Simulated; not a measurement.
Worked example: relaxation of the atoms of BaS3 (Cmm2, 8 atoms in the cell).

Level of theory: LDA (PW92), default PAW files made with PBE (plane waves).

The change in words: one atom moved by 0.15 angstrom; relax: default → atoms; relax.f_tol: default → 0.05 eV/Å. Reference geometry:
```xyz
8
Lattice="6.9728 0.0000 0.0000 0.0000 6.9728 0.0000 0.0000 0.0000 4.2287" Properties=species:S:1:pos:R:3 pbc="T T T"
Ba     3.4864     3.4864     0.0000
Ba     0.0000     0.0000     0.0000
S      4.7267     5.7325     2.0094
S      5.7325     2.2461     2.2192
S      2.2461     1.2403     2.0094
S      1.2403     4.7267     2.2192
S      3.4864     0.0000     0.8944
S      0.0000     3.4864     3.3343
```

Reference input (self-consistent single point, DFT, LDA (PW92), plane waves, default PAW files made with PBE): basis.ecutwfc = 420 eV; kpoints.mp_grid.grid = 4 4 6; hamiltonian.xc = lda; hamiltonian.pseudopotentials = {kind: paw} (the program's default PAW files); scf.occupations.method = fermi_dirac; scf.occupations.width = 0.01 eV. This run's input differs from it in these lines:

```diff
@@ -12,3 +12,3 @@
     - { symbol: S, position: [0.177880, 0.677880, 0.524810] }
-    - { symbol: S, position: [0.500000, 0.000000, 0.211510] }
+    - { symbol: S, position: [0.500000, 0.000000, 0.246982] }
     - { symbol: S, position: [0.000000, 0.500000, 0.788490] }
@@ -23,2 +23,4 @@
   occupations: { method: fermi_dirac, width: 0.01 eV }
+relax:
+  f_tol: 0.05
 output:
```

The program printed (abridged):

```
   [... SCF lines of the steps left out ...]
relax step   1: F+E_penalty+E_count = -16785.33021181 eV  Δ(F+E_penalty+E_count) = +0.000e0 eV  max|allowed force component| = 1.899e0 eV/Å  Δτ_max = 0.0000 Å  (6 SCF iters, dr2 threshold 6.25e-5 eV, accepted)
relax step   2: F+E_penalty+E_count = -16785.45794062 eV  Δ(F+E_penalty+E_count) = -1.277e-1 eV  max|allowed force component| = 1.837e-1 eV/Å  Δτ_max = 0.1693 Å  (5 SCF iters, dr2 threshold 1.00e-4 eV, accepted)
relax step   3: F+E_penalty+E_count = -16785.47466503 eV  Δ(F+E_penalty+E_count) = -1.672e-2 eV  max|allowed force component| = 3.792e-2 eV/Å  Δτ_max = 0.0570 Å  (7 SCF iters, accepted)
the relaxation is at rest under the 4 symmetry operations that the run kept from its start: a minimum is not shown …
Free energy (F): -16785.474665 eV
Internal energy: -16785.474665 eV  (E = F + TS)
E sigma→0 (E₀):  -16785.474665 eV
Fermi energy:    7.049264 eV
--- Forces (eV/Å), atoms counted from 1 ---
  atom   1  Ba     0.00000000    -0.00000000     0.00298374
  atom   2  Ba    -0.00000000    -0.00000000     0.00298374
  atom   3  S     -0.03791867     0.03791867     0.00028743
  atom   4  S     -0.00585221    -0.00585221    -0.01450074
  atom   5  S      0.03791867    -0.03791867     0.00028743
  atom   6  S      0.00585221     0.00585221    -0.01450074
   [... lines left out ...]
    - { symbol: S, position: [0.8207351399063734, 0.3207351399063734, 0.5312000885587375] }
    - { symbol: S, position: [0.3199940722995763, 0.1800059277004237, 0.4776107179982966] }
    - { symbol: S, position: [0.17926486009362663, 0.6792648600936266, 0.5312000885587375] }
    - { symbol: S, position: [0.5, -3.88724645998643e-20, 0.21714009910435833] }
    - { symbol: S, position: [1.554898583994748e-20, 0.5, 0.7927127976650036] }
```

The run converged.  The full log also holds: “iter 5 did not close the SCF: its close was put off for the readings that it lacked (scf_convergence_deferred on its scf_iter line)”.

Summary of the result:
```
Item                                                       Value
------------------------------------------------  --------------
Free energy E − TS (on the zero of these files)   -16785.4747 eV
Top of the valence band (on the code's own zero)         6.43 eV
Gap on the k-point mesh                                  1.25 eV
Pressure                                               -4.25 GPa
Largest force (vector length)                         0.054 eV/Å
Relaxation steps                                               3
```

The starting cell comes from a database of computed structures (which also holds hypothetical and non-ambient phases and stackings), without a prior relaxation at this level. Its lattice was rescaled by up to half a per cent. For this run, on top of that: one atom moved by 0.15 angstrom. The relaxation keeps the symmetry of its start, so its end need not be a minimum. The program's pressure includes its estimate of the finite-basis (Pulay) stress.

Cost on one core of a shared machine: roughly 40 s.

Keys are those of the program.
